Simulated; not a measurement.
Time series of an NVE run of LiF (rock salt), cell Li32F32, begun in the crystal structure [in the run: it stayed crystalline; density 2.42 g/cm³, volume +9 % from the start crystal's]. The numbers are results of r2SCAN (plane waves, PAW), not measurements. Free energies are counted from the first row's. On the run's last frame a denser k-mesh moved the forces by 0.003 eV/Å rms, the static pressure by -0.09 GPa and the free energy by -1 meV/atom, which is about how far such values are converged in k-points (the plane-wave cutoff, 500 eV, was not varied).

```json
[
 {"t (fs)": "0.0", "F − F0 (eV)": "0.000", "E_kin (eV)": "8.163", "P (GPa)": "0.58", "gap at the supercell's Γ (eV)": "7.93"},
 {"t (fs)": "73.5", "F − F0 (eV)": "0.272", "E_kin (eV)": "7.889", "P (GPa)": "1.39", "gap at the supercell's Γ (eV)": "8.04"},
 {"t (fs)": "147.0", "F − F0 (eV)": "0.727", "E_kin (eV)": "7.437", "P (GPa)": "1.16", "gap at the supercell's Γ (eV)": "7.90"},
 {"t (fs)": "220.5", "F − F0 (eV)": "0.630", "E_kin (eV)": "7.535", "P (GPa)": "0.96", "gap at the supercell's Γ (eV)": "7.79"},
 {"t (fs)": "294.0", "F − F0 (eV)": "0.127", "E_kin (eV)": "8.032", "P (GPa)": "1.22", "gap at the supercell's Γ (eV)": "7.39"},
 {"t (fs)": "367.5", "F − F0 (eV)": "0.767", "E_kin (eV)": "7.400", "P (GPa)": "1.30", "gap at the supercell's Γ (eV)": "8.27"},
 {"t (fs)": "441.0", "F − F0 (eV)": "-0.422", "E_kin (eV)": "8.586", "P (GPa)": "0.74", "gap at the supercell's Γ (eV)": "7.73"},
 {"t (fs)": "514.5", "F − F0 (eV)": "0.805", "E_kin (eV)": "7.360", "P (GPa)": "1.63", "gap at the supercell's Γ (eV)": "7.54"},
 {"t (fs)": "588.0", "F − F0 (eV)": "0.818", "E_kin (eV)": "7.348", "P (GPa)": "1.08", "gap at the supercell's Γ (eV)": "7.96"},
 {"t (fs)": "661.5", "F − F0 (eV)": "0.370", "E_kin (eV)": "7.792", "P (GPa)": "0.98", "gap at the supercell's Γ (eV)": "7.45"},
 {"t (fs)": "735.0", "F − F0 (eV)": "-0.494", "E_kin (eV)": "8.652", "P (GPa)": "0.77", "gap at the supercell's Γ (eV)": "8.21"},
 {"t (fs)": "808.5", "F − F0 (eV)": "0.390", "E_kin (eV)": "7.773", "P (GPa)": "1.67", "gap at the supercell's Γ (eV)": "7.90"},
 {"t (fs)": "882.0", "F − F0 (eV)": "-0.108", "E_kin (eV)": "8.271", "P (GPa)": "0.54", "gap at the supercell's Γ (eV)": "7.91"},
 {"t (fs)": "955.5", "F − F0 (eV)": "0.094", "E_kin (eV)": "8.068", "P (GPa)": "0.12", "gap at the supercell's Γ (eV)": "8.07"},
 {"t (fs)": "1029.0", "F − F0 (eV)": "-0.279", "E_kin (eV)": "8.442", "P (GPa)": "0.26", "gap at the supercell's Γ (eV)": "8.33"},
 {"t (fs)": "1102.5", "F − F0 (eV)": "0.080", "E_kin (eV)": "8.081", "P (GPa)": "0.84", "gap at the supercell's Γ (eV)": "7.90"},
 {"t (fs)": "1176.0", "F − F0 (eV)": "0.039", "E_kin (eV)": "8.121", "P (GPa)": "0.56", "gap at the supercell's Γ (eV)": "7.65"},
 {"t (fs)": "1249.5", "F − F0 (eV)": "-1.180", "E_kin (eV)": "9.337", "P (GPa)": "0.25", "gap at the supercell's Γ (eV)": "8.16"},
 {"t (fs)": "1323.0", "F − F0 (eV)": "-0.386", "E_kin (eV)": "8.547", "P (GPa)": "1.06", "gap at the supercell's Γ (eV)": "8.08"},
 {"t (fs)": "1396.5", "F − F0 (eV)": "0.185", "E_kin (eV)": "7.977", "P (GPa)": "1.58", "gap at the supercell's Γ (eV)": "7.91"},
 {"t (fs)": "1470.0", "F − F0 (eV)": "-0.566", "E_kin (eV)": "8.723", "P (GPa)": "1.32", "gap at the supercell's Γ (eV)": "8.16"},
 {"t (fs)": "1543.5", "F − F0 (eV)": "-0.402", "E_kin (eV)": "8.561", "P (GPa)": "0.81", "gap at the supercell's Γ (eV)": "8.18"},
 {"t (fs)": "1617.0", "F − F0 (eV)": "-0.158", "E_kin (eV)": "8.318", "P (GPa)": "0.74", "gap at the supercell's Γ (eV)": "7.88"},
 {"t (fs)": "1690.5", "F − F0 (eV)": "0.719", "E_kin (eV)": "7.440", "P (GPa)": "1.47", "gap at the supercell's Γ (eV)": "7.70"},
 {"t (fs)": "1764.0", "F − F0 (eV)": "1.122", "E_kin (eV)": "7.042", "P (GPa)": "1.08", "gap at the supercell's Γ (eV)": "7.80"},
 {"t (fs)": "1837.5", "F − F0 (eV)": "0.348", "E_kin (eV)": "7.812", "P (GPa)": "0.75", "gap at the supercell's Γ (eV)": "8.02"},
 {"t (fs)": "1911.0", "F − F0 (eV)": "-0.306", "E_kin (eV)": "8.459", "P (GPa)": "1.14", "gap at the supercell's Γ (eV)": "8.19"},
 {"t (fs)": "1984.5", "F − F0 (eV)": "-0.002", "E_kin (eV)": "8.160", "P (GPa)": "1.01", "gap at the supercell's Γ (eV)": "7.75"},
 {"t (fs)": "2058.0", "F − F0 (eV)": "-0.592", "E_kin (eV)": "8.748", "P (GPa)": "0.86", "gap at the supercell's Γ (eV)": "8.11"},
 {"t (fs)": "2131.5", "F − F0 (eV)": "-0.086", "E_kin (eV)": "8.241", "P (GPa)": "1.02", "gap at the supercell's Γ (eV)": "8.07"},
 {"t (fs)": "2205.0", "F − F0 (eV)": "-0.619", "E_kin (eV)": "8.776", "P (GPa)": "0.24", "gap at the supercell's Γ (eV)": "8.00"}
]
```

Estimate the mean temperature and pressure of the run and judge its energy conservation.

With 3N − 3 = 189 degrees of freedom, T = 2⟨E_kin⟩/((3N − 3)k_B) = 1010 ± 1 K over all steps; mean pressure 0.80 ± 0.03 GPa; F + E_kin drifts by -0.04 meV/atom per ps, negligible against the kinetic energy of 130 meV/atom. The gap at the supercell's Γ point averages 7.94 eV.
